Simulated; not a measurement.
A periodic model of amorphous Ti₂₄Si₂₄O₃: The frame is taken from the quench, at a set temperature of 300 K (mean kinetic temperature of the stretch 288 K), run with the CHGNet potential and a short-range wall. O atoms were pushed apart under 1.9 Å during the dynamics, to hinder bonds among them. The volume is set by the preparation, not predicted. It is a model cell: composition and starting density were chosen by hand, and all elements were melted together. Formal charges leave 186 electrons over. Levels lie close to the Fermi energy in this frame, and no moments were tried. The stretch lasted under a few ps.

```xyz
51
Lattice="9.2454 0.0000 0.0000 0.0000 9.2454 0.0000 0.0000 0.0000 9.2454" Properties=species:S:1:pos:R:3 pbc="T T T"
Ti     6.0372     1.4428     5.3542
Ti     9.1306     7.4053     2.6649
Ti     8.6063     0.3052     7.2127
Ti     8.3141     5.0377     4.6974
Ti     1.7406     8.9741     4.8499
Ti     3.3178     3.6769     0.2530
Ti     4.6438     7.2569     2.7356
Ti     3.6475     6.4961     5.4397
Ti     6.9724     7.9156     0.6702
Ti     0.1258     2.5087     4.9002
Ti     5.2016     0.8391     1.2717
Ti     1.4130     5.2716     7.0286
Ti     2.2597     6.2887     0.7838
Ti     7.3976     2.1562     2.9111
Ti     1.0824     4.3044     2.4845
Ti     2.4528     8.9126     1.7744
Ti     1.6947     2.0864     7.4812
Ti     4.2058     3.6840     6.8726
Ti     7.5547     3.4817     6.9474
Ti     5.4485     4.3567     4.2957
Ti     6.4541     7.7043     5.2841
Ti     3.1167     2.2694     3.0679
Ti     7.7151     4.6705     1.4766
Ti     2.0199     8.1237     7.6763
Si     8.3986     0.1717     4.5761
Si     6.0922     0.0823     7.6794
Si     0.3437     8.5877     0.3274
Si     5.3654     3.3232     1.9972
Si     7.3908     7.1001     7.5744
Si     3.4066     0.8296     8.7356
Si     4.2014     8.7942     6.3192
Si     5.8844     3.3349     8.9442
Si     2.0694     6.6821     3.3025
Si     7.5339     1.4819     0.0496
Si     4.3017     7.8353     0.1845
Si     0.5642     0.9249     2.8001
Si     3.7802     5.8952     7.9862
Si     0.6906     4.1275     9.1876
Si     3.4173     1.7506     5.5288
Si     5.9385     5.6104     6.4598
Si     6.6588     8.8927     3.0578
Si     9.1232     7.1967     5.9321
Si     4.2617     0.1045     3.8836
Si     6.8215     6.3969     3.0479
Si     2.3957     3.9462     4.9037
Si     1.5927     2.1191     0.9558
Si     8.9772     6.2823     0.0803
Si     3.5636     4.9045     2.7529
O      0.0048     2.1149     6.7615
O      8.5946     3.7436     3.0175
O      7.1809     3.1178     5.0006
```

Calculation: PBE, scalar-relativistic without spin-orbit coupling (plane waves to 420 eV, PAW). Sampling: one k-point at (1/4, 1/4, 1/4); Fermi-Dirac width 0.1 eV; no spin polarisation. One k-point is coarse where levels lie close to the Fermi energy, as here: forces can move by some tenths of an eV/Å on a denser mesh.

**Question.** What static pressure (without the ions' kinetic part) does the frame have on this sampling and cutoff?

**Answer.** -0.35 GPa

**Question.** List the forces that the calculation returns.

**Answer.** 
```
atom     Fx     Fy     Fz
----  -----  -----  -----
Ti1    0.14  -0.18   0.11
Ti2   -0.69   1.28  -0.17
Ti3   -0.15  -0.15  -0.16
Ti4   -0.70   0.37  -0.36
Ti5    0.42  -0.39  -0.23
Ti6    0.86   0.39  -0.05
Ti7   -1.38  -0.79  -1.10
Ti8   -0.09  -0.74  -0.38
Ti9    0.31   0.38  -0.15
Ti10   0.34  -0.03  -1.10
Ti11   0.41   0.25   0.18
Ti12   0.01  -0.13   0.06
Ti13  -0.37   0.30  -0.11
Ti14  -0.11  -0.20  -0.07
Ti15   0.65   0.25  -0.04
Ti16   1.02  -0.49  -0.06
Ti17   0.72   0.39   0.19
Ti18   0.64   0.27   0.03
Ti19   0.38  -0.51   1.30
Ti20   1.28   0.05   0.86
Ti21  -0.41   0.18  -0.36
Ti22  -0.33   0.15  -0.46
Ti23  -0.66  -0.92   0.13
Ti24   0.42  -0.31  -0.14
Si25  -0.21  -0.83   0.28
Si26   0.16   0.39   0.79
Si27  -0.39   0.39  -0.03
Si28  -0.36   0.03  -0.40
Si29  -0.29  -0.23   0.32
Si30   0.66   0.38  -0.01
Si31  -0.24  -0.11   0.21
Si32  -0.01  -0.05  -0.45
Si33   0.36   0.31   0.91
Si34  -0.26   0.21   0.64
Si35   0.00  -0.22   0.04
Si36   0.01   0.35   0.00
Si37  -0.46   0.32   0.11
Si38  -0.39  -0.23  -0.02
Si39  -0.52  -0.40   0.26
Si40  -0.41  -0.64   0.55
Si41  -0.08  -0.02  -0.45
Si42   1.10   0.21  -0.46
Si43   0.15   0.28  -0.16
Si44   0.48  -0.40   0.32
Si45  -0.23   1.02   0.20
Si46  -0.58  -1.25   0.17
Si47   0.07   0.42  -0.33
Si48  -0.12  -0.11  -0.64
O49   -2.02   0.55   0.13
O50    0.36   0.03   0.86
O51    0.50   0.16  -0.78
```
(forces in eV/Å)
